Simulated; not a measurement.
## How the band gap of fluorite PbF2 (high-temperature phase) moves with the method

No measured value is used here.

```csv
level (code),value (eV)
LDA+SOC,___
HSE06+SOC,5.34 (indirect)
G0W0@HSE06+SOC,7.15
```

Q: Complete the blanks.

A: 
- LDA+SOC, value (eV): 3.89 (indirect)

Computed values are for a static lattice.  G0W0@HSE06+SOC: filled d or f shells below the valence bands can shift G0W0 gaps through exchange with them, which wasn't tested here. G0W0@HSE06+SOC: GW on a hybrid start was not checked against another program. G0W0@HSE06+SOC: spin–orbit coupling enters as the shift of the gap found with a semilocal functional. Values are at the measured cell. Cutoffs and k meshes differ between the levels. The program's density-functional and Hartree–Fock values are scalar-relativistic unless marked +SOC, with PAW data made under PBE.
